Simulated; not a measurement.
A calculation on tetragonal perovskite PbTiO3 returned lattice constant a 3.873 Å, lattice parameter c 4.024 Å, equilibrium volume per atom 12.07 Å³/atom.

For reference: lattice constant a 3.88 Å (measured, 0 K, extrapolated to 0 K; as tabulated in Zhang et al. (2017), arXiv:1702.04817); lattice parameter c 4.155 Å (measured, 0 K, extrapolated to 0 K; as tabulated in Zhang et al. (2017), arXiv:1702.04817).

Q: Which level of theory produced these numbers?
(A) PBE+SOC
(B) PBEsol
(C) PBEsol+SOC
(D) PBEsol-D3(BJ)

A: D, PBEsol-D3(BJ)

The others give: PBE+SOC 3.840 Å, 4.796 Å, 14.14 Å³/atom; PBEsol+SOC 3.849 Å, 4.326 Å, 12.82 Å³/atom; PBEsol 3.860 Å, 4.263 Å, 12.70 Å³/atom.

Unless a cell is named, each level is at its own relaxed cell (PBE+SOC 14.14, PBEsol 12.70, PBEsol+SOC 12.82, PBEsol-D3(BJ) 12.07 Å³/atom).

Caveats: the PBE+SOC cell is over a tenth larger in volume than the measured one, in the same tetragonal phase: PBE is known to stretch the c axis of PbTiO3 far too much. The program's density-functional and Hartree–Fock values are scalar-relativistic unless marked +SOC, with PAW data made under PBE.
